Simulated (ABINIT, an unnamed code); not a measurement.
An ABINIT input for a self-consistent single point of Mg2Cu (Ibam, 6 atoms in the cell) (DFT, PBEsol, plane waves, PAW (JTH v2.0 PBE PAW, files made for PBE)):

```
# Mg2Cu, JTH v2.0 PBE PAW
pp_dirpath "./"
pseudos "Mg.GGA_PBE-JTH.xml, Cu.GGA_PBE-JTH.xml"
acell 9.6572064842 9.6572064842 9.6572064842
rprim
        -0.6127467872    0.6139357413    0.4976186093
         0.6127467872   -0.6139357413    0.4976186093
         0.6127467872    0.6139357413   -0.4976186093
natom 6
ntypat 2
znucl 12 29
typat 1 1 1 1 2 2
xred
         0.6679500000    0.8321100000    0.5000600000
         0.3320500000    0.1678900000    0.4999400000
         0.8320500000    0.3321100000    0.1641600000
         0.1679500000    0.6678900000    0.8358400000
         0.7500000000    0.7500000000    0.0000000000
         0.2500000000    0.2500000000    0.0000000000
ecut 30
pawecutdg 60
ixc -116133
occopt 3
tsmear 0.1 eV
nband 49
kptopt 1
ngkpt 5 5 5
nshiftk 1
shiftk 0 0 0
nstep 100
tolvrs 1.0e-11
prtwf 0
prtden 0
prtvol 1
enunit 2
```

Problem. Give the unnamed-code input for the same structure, mesh, smearing and functional.

Solution. This is the input that was run; spellings and numerical settings could be chosen otherwise.

Unnamed-code input:
```yaml
crystal:
  lattice:
    - [-3.13136500, 3.13744100, 2.54301700]
    - [3.13136500, -3.13744100, 2.54301700]
    - [3.13136500, 3.13744100, -2.54301700]
  atoms:
    - { symbol: Mg, position: [0.66795000, 0.83211000, 0.50006000] }
    - { symbol: Mg, position: [0.33205000, 0.16789000, 0.49994000] }
    - { symbol: Mg, position: [0.83205000, 0.33211000, 0.16416000] }
    - { symbol: Mg, position: [0.16795000, 0.66789000, 0.83584000] }
    - { symbol: Cu, position: [0.75000000, 0.75000000, 0.00000000] }
    - { symbol: Cu, position: [0.25000000, 0.25000000, 0.00000000] }
kpoints:
  mp_grid:
    grid: [5, 5, 5]
hamiltonian:
  xc: pbesol
  pseudopotentials:
    paw: { folder: ./paw }
    kind: paw
scf:
  occupations:
    method: fermi_dirac
    width: 0.1 eV
output:
  forces: true
  eigenvalues: true
  stress: true
```

Basis, cutoffs, solver keys and any potentials are the target program's own. This input uses DFT, PBEsol, plane waves, PAW files made with PBE.

The starting cell comes from a database of computed structures (which also holds hypothetical and non-ambient phases and stackings), without a prior relaxation at this level. For this run, on top of that: lattice scaled by 0.98.
